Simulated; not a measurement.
# Migration barriers: Ge-vacancy pair in wurtzite GaN, charge state -2

Defect migration in wurtzite GaN: Ge-vacancy pair (Ge on one host Ga site, one Ga site vacant), charge state -2. Calculation: PBE, PAW (plane waves to 420 eV).

Settings: 72 host sites, the relaxed PBE lattice, one k-point at (0.125, 0.250, 0.250), smearing 0.01 eV, spin-restricted, no image-charge correction. No zero-point or tunnelling terms. The charge state is imposed; whether it is stable for some Fermi level was not computed. Forms of the defect that were not tried may lie lower.

Barriers: single points on a 2×2×2 k-point mesh shifted by half a step along c at the bands' geometries (they differ from the bands' own by up to 0.06 eV, and are uncertain by about as much).

```tsv
Route	Start site over the lowest site run (eV)	Hop (Å)	Forward barrier (eV)	Backward barrier (eV)	Neighbours at the start	Neighbours at the saddle	Saddle order	Forward, on the band's own sampling (eV)
a nearby Ga atom hops onto the vacant site (Ge-vacancy distance between ideal sites 3.21 → 3.22 Å)	0.08	3.09	2.11	2.19	N at 1.86, N at 2.00, N at 2.01, N at 2.03 Å	N at 1.77, N at 1.91 Å	first order	2.05
a nearby Ga atom hops onto the vacant site (Ge-vacancy distance between ideal sites 3.21 → 5.57 Å)	0.08	3.08	2.12	1.69	N at 1.87, 2 N at 1.99, N at 1.99 Å	N at 1.82, N at 2.22, N at 2.28, N at 2.30, N at 2.35 Å	first order	2.11
a nearby Ga atom hops onto the vacant site (Ge-vacancy distance between ideal sites 3.21 Å throughout)	0.08	3.15	2.16	2.16	N at 1.90, 2 N at 1.97, N at 1.99 Å	N at 1.86, N at 2.24, N at 2.26, 2 N at 2.31 Å	first order	2.18
```

Paths come from climbing-image nudged elastic band runs.  

The whole set of runs took around 4 core-hours (rough).
